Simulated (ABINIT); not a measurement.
**A short convergence ladder for V (Im-3m, 1 atom in the cell)**

```yaml
crystal:
  lattice:
    - [-1.50743, 1.50743, 1.50743]
    - [1.50743, -1.50743, 1.50743]
    - [1.50743, 1.50743, -1.50743]
  atoms:
    - { symbol: V, position: [0.00000, 0.00000, 0.00000] }
```

Base method: PBE, PAW (JTH v2.0 PBE PAW) (plane waves; ABINIT).

Base settings: pseudos = [V.GGA_PBE-JTH.xml]; ecut = 30 Ha; pawecutdg = 60 Ha; pawxcdev = 0; occopt = 7; tsmear = 0.00367493 Ha; ngkpt = 9 9 9; nshiftk = 1; shiftk = 0 0 0; potentials = JTH v2.0 PBE PAW.

The count of work is k-points × plane waves × bands × iterations; it is no time. Core times come from one kind of shared machine, to one figure; runs under 30 s give none.

**The size of a vacancy's supercell**

On V (Im-3m, 2 atoms in the cell), and larger cells.

Steps: 2 x 1 x 1 supercell, one V atom taken out, nothing relaxed; 2 x 2 x 1 supercell, one V atom taken out, nothing relaxed; and so on, with the mesh thinned in proportion.

Only quantities that move along the ladder and can be compared are tabulated.

```csv
atoms,unrelaxed vacancy energy (eV),count of work / last,core time / last (rough)
2,2.040,0.14,0.07
4,2.578,0.30,0.2
8,2.869,0.22,0.2
12,2.969,1.0,1
```

Smallest size that holds the unrelaxed vacancy energy within 0.05 eV: not settled: the last two steps still differ by 0.10 eV, over half the tolerance, so the ladder does not show it.

On the base run: the starting cell has typed, rounded lattice constants, without a prior relaxation at this level. Its lattice was rescaled by up to half a per cent. Spin polarisation is off. In the base run, with a pressure of about -3 GPa the cell is away from its equilibrium volume at this level.
